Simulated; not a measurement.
Base system: Mg$_{2}$Si (space group Fm-3m, No. 225; a = 6.338 Å).

Modification: cell and atoms relaxed at a pressure of 15 GPa.

Levels (PAW): r2SCAN (500 eV, no spin-orbit coupling); HSE06 (420 eV, spin-orbit coupling left out).

The geometry is relaxed with r2SCAN.

```
Quantity          Result
---------------  -------
r2SCAN band gap  0.20 eV
```

With HSE06 at the same geometry, the band gap goes up by 0.123 eV (0.20 eV → 0.33 eV).

Single points use the geometry relaxed with r2SCAN. Their cutoffs differ, which shifts pressures a little. HSE06 gaps are upper bounds (no full band path). Load acts through the strain it causes; cell and atoms are relaxed under it. Stability against distortions was not tested. Competing high-pressure phases were not computed. The zero or small gap of Mg2Si under pressure 15 GPa can change with the level of theory.
